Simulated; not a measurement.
A structure of PtSe2 on PtSe2 (PtSe2 octahedral (1T); facing atoms over hollows or bridges) off equilibrium:

```yaml
crystal:
  lattice:
    - [3.70673, 0.00000, 0.00000]
    - [-1.85337, 3.21013, 0.00000]
    - [0.00000, 0.00000, 26.54000]
  atoms:
    - { symbol: Se, position: [0.66667, 0.33333, 0.33911] }
    - { symbol: Pt, position: [0.00000, 0.00000, 0.38847] }
    - { symbol: Se, position: [0.33333, 0.66667, 0.43783] }
    - { symbol: Se, position: [0.66667, 0.33333, 0.56217] }
    - { symbol: Pt, position: [0.00000, 0.00000, 0.61153] }
    - { symbol: Se, position: [0.33333, 0.66667, 0.66089] }
```

All values below come from PBE+D3(BJ) (plane waves to 420 eV, PAW). Scalar-relativistic, without spin–orbit coupling. Its k-point mesh 9×9×1, Fermi–Dirac width 0.01 eV. A dipole correction is on.

**Question.** What forces act on the atoms (eV/Å, in the order given)?

**Answer.** 
```
atom     Fx     Fy      Fz
----  -----  -----  ------
Se1   0.000  0.000  -0.190
Pt2   0.000  0.000   0.120
Se3   0.000  0.000   0.236
Se4   0.000  0.000  -0.236
Pt5   0.000  0.000  -0.120
Se6   0.000  0.000   0.190
```
